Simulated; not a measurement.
Antifluorite K2Te, treated with r²SCAN (plane waves, PAW).

Numerical settings: plane-wave cutoff 560 eV, 8×8×8 k mesh, Fermi–Dirac smearing 0.01 eV, scalar-relativistic PAW data made under PBE.

Properties against volume:

```tsv
V (Å³/atom)	P (GPa)	direct gap at Γ (eV)	smallest gap on the k mesh (eV)
42.914	1.01	2.816	2.737
43.827	0.64	2.757	2.688
44.740	0.30	2.699	2.639
45.653	0.00	2.644	2.591
46.566	-0.27	2.591	2.544
47.479	-0.51	2.540	2.499
48.392	-0.73	2.492	2.455
```

The fundamental gap (2.59 eV at the equilibrium volume, with added k points) lies elsewhere than Γ–Γ.

Note: the relaxation could not lower the start's symmetry, so the cell can be a saddle point above a distorted one.

Spin–orbit coupling is not included; with these elements it can move the gap by several tenths of an eV or more.

The program is a first-principles code.
